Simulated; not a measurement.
Band offset of SrTiO3/KTaO3 (001) on SrTiO3 by the potential line-up, from a (001) superlattice of 4 unit cells of SrTiO3 and 6 of KTaO3 (both in the cubic perovskite type), in-plane lattice that of SrTiO3; the cell holds Sr4O30Ti4K6Ta6 (untilted, as the cell's symmetry holds it, where a distortion can lie lower; ending in P4mm with a mean c/a of 1.03, so no longer cubic). Offsets are the edge of KTaO3 less that of SrTiO3. The (001) layers of KTaO3 are charged (KO, TaO2) and those of SrTiO3 formally neutral, so the superlattice has two unlike interfaces, SrO/TaO2 and KO/TiO2, and its layers can hold fields and polar shifts. The bulk edges are those of non-polar cells, cubic SrTiO3 and KTaO3 strained to it. The line-up thus gives nominal offsets averaged over both interfaces, not those of either one.

Values marked by level come from PBE (plane waves to 420 eV, PAW); HSE06 (plane waves to 420 eV, PAW). Geometries and values that name no level are of the first. Scalar-relativistic, without spin–orbit coupling; the runs are not spin-polarised. Its k-point mesh 9×9×1, Fermi–Dirac width 0.05 eV. HSE06 ran on meshes of its own (5×5×5); its edges and gaps are taken over the mesh and over extra points off it, mostly where PBE has its edges.

```csv
quantity (eV),SrTiO3,KTaO3
valence edge over the bulk's mean potential (HSE06),4.827,2.988
conduction edge over the same (HSE06),8.103,6.519
```

In the superlattice the mean electrostatic potential energy in KTaO3 lies +1.595 eV against that in SrTiO3 (PBE).

**Question.** Work out the nominal offsets.

**Answer.** Valence: 2.988 − (4.827) + (+1.595) = -0.244 eV. Conduction: 6.519 − (8.103) + (+1.595) = +0.011 eV, which is too near zero for its sign to mean anything in so polar a superlattice.
